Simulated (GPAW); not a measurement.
A short convergence ladder for CaSi (Cm, 4 atoms in the cell)

```yaml
crystal:
  lattice:
    - [2.28886, -5.37240, 0.00000]
    - [2.28886, 5.37240, 0.00000]
    - [0.00000, 0.00000, 3.92493]
  atoms:
    - { symbol: Ca, position: [0.13851, 0.86149, 0.26274] }
    - { symbol: Ca, position: [0.86149, 0.13851, 0.75000] }
    - { symbol: Si, position: [0.43155, 0.56845, 0.25000] }
    - { symbol: Si, position: [0.56845, 0.43155, 0.75000] }
```

Base method: LDA (Perdew-Wang 92), GPAW PAW datasets LDA (gpaw-data 1.0.1) (plane waves; GPAW).

Base settings: mode = pw; ecut = 600 eV; xc = LDA; kpts = 4 4 4; mesh shift (steps) = 0 0 0; occupations.name = fermi-dirac; occupations.width = 0.1 eV; nbands = -10; convergence.forces = 0.001 eV/Å; symmetry.symmorphic = false.

The count of work is k-points × plane waves × bands × iterations; it is no time. 

**The k-point mesh**

The second cell is the first with its lattice scaled by 0.98.

Only quantities that move along the ladder and can be compared are tabulated.

```tsv
kpts	free energy less the last step's (meV/atom)	energy of the compressed cell less the first (meV/atom)	pressure (GPa)	largest difference of a force vector from the last step's (eV/Å)	count of work / last
2 2 2	80.61	-25.54	-4.37	0.554	0.15
4 4 4	15.95	-20.69	-3.89	0.057	0.62
4 4 5	-0.24	-21.18	-3.95	0.017	0.66
5 5 5	0.00	-21.11	-3.95	0.000	1.0
```

Coarsest kpts that holds the pressure within 0.1 GPa of the last step, with all finer ones: 4 4 4; the step before is off by 0.42 GPa.

Coarsest kpts that holds the energy of the compressed cell less the first within 2 meV/atom of the last step, with all finer ones: 4 4 4; the step before is off by 4.4 meV/atom.

Coarsest kpts that holds the free energy within 2 meV/atom of the last step, with all finer ones: 4 4 5; the step before is off by 16 meV/atom. This step and the last both have 5 points along the third axis, so their agreement tests only the other two; convergence along the third, where going from 4 to 5 points matters most, is not shown.

The energy difference between the two cells stays within 1 meV/atom of the last step's from 4 4 4 on, the total only from 4 4 5 on: much of the error is common to both cells and cancels.

On the base run: the starting cell comes from a database of computed structures (which also holds hypothetical and non-ambient phases and stackings), without a prior relaxation at this level. Its lattice was rescaled by up to half a per cent. One atom was moved a little off its site on purpose. In the base run, with a pressure of about -4 GPa the cell is away from its equilibrium volume at this level. Without a gap this mesh is coarse (it stands for a supercell whose shortest vector is 16 Å).
